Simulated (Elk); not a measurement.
## Short convergence ladders for Er (P-3m1, 2 atoms in the cell)

```xyz
2
Lattice="1.7711 -3.0676 0.0000 1.7711 3.0676 0.0000 0.0000 0.0000 5.5621" Properties=species:S:1:pos:R:3 pbc="T T T"
Er     1.7711     1.0225     1.4405
Er     1.7711    -1.0225     4.1715
```
Moments meant for the start (each program seeds them in its own way; μB, in the order of the atoms Er Er): 3.0 3.0.

Base method: PBEsol, all-electron FP-LAPW, Elk's shipped species files, APW+lo basis with extra local orbitals (Elk).

Base settings: xctype = 22; spinpol = true; rgkmax = 8; stype = 3; swidth = 0.00367493 Ha; ngridk = 5 5 3; reducebf = 0.8; gmaxvr = 16 1/bohr; nxlo = 2; lorbcnd = true.

Core times come from one kind of shared machine, to one figure; runs under 30 s give none.

**The k-point mesh**

Only quantities that move along the ladder and can be compared are tabulated.

```tsv
ngridk	free energy less the last step's (meV/atom)	net moment (μB/atom)	core time / last (rough)
2 2 1	-642.18	2.732	0.4
4 4 2	-126.28	2.315	0.4
5 5 3	-96.07	2.243	0.4
6 6 3	-4.65	2.313	0.7
6 6 4	0.00	2.367	1
```

Coarsest ngridk that holds the net moment within 0.02 μB/atom: not settled: the last two steps still differ by 0.054 μB/atom, over half the tolerance, so the ladder does not show it.

**Shifted k-point meshes**

In this ladder: vkloff = 0.5 0.5 0.5.

Only quantities that move along the ladder and can be compared are tabulated.

```csv
ngridk,free energy less the last step's (meV/atom),net moment (μB/atom),core time / last (rough)
2 2 1,-115.92,2.004,–
4 4 2,-135.39,2.379,0.2
5 5 3,2.70,2.394,0.9
6 6 3,0.00,2.382,1
```

Coarsest ngridk that holds the free energy within 5 meV/atom: not settled: the last two steps still differ by 2.7 meV/atom, over half the tolerance, so the ladder does not show it.

Coarsest ngridk that holds the net moment within 0.05 μB/atom of the last step, with all finer ones: 4 4 2, at about 0.2 of the last step's time; the step before is off by 0.38 μB/atom.

**The number of bands**

The mesh stays at the base's, so the ladder's end is converged at best in this setting alone.

Only quantities that move along the ladder and can be compared are tabulated.

The magnetic state is not the same in all runs (site moments differ, or a search went on to a lower state), so steps between rows are not convergence errors alone.

```tsv
nempty	free energy less the last step's (meV/atom)	net moment (μB/atom)	core time / last (rough)
0.5 per atom	747.88	0.997	0.6
1.5 per atom	8.41	2.314	0.5
4.5 per atom	22.39	2.270	0.9
15.5 per atom	0.00	2.235	1
```

Coarsest nempty that holds the free energy within 5 meV/atom: not settled: the last two steps still differ by 22 meV/atom, over half the tolerance, so the ladder does not show it.

Coarsest nempty that holds the net moment within 0.05 μB/atom: not settled: the last two steps still differ by 0.036 μB/atom, over half the tolerance, so the ladder does not show it.

On the base run: the starting cell has typed, rounded lattice constants, without a prior relaxation at this level. Its lattice was rescaled by up to half a per cent. One atom was moved a little off its site on purpose. The magnetic order is the one reached from the typed start; others were not searched systematically. With U or open f shells several self-consistent states can exist. The f electrons are in the valence without U or exact exchange, which can misplace them near the Fermi level. Spin-orbit terms, which matter for f shells, are left out. Values depend on the basis (sphere radii, cutoffs, local orbitals), which need not be converged. Without a gap this mesh is coarse (it stands for a supercell whose shortest vector is 17 Å).
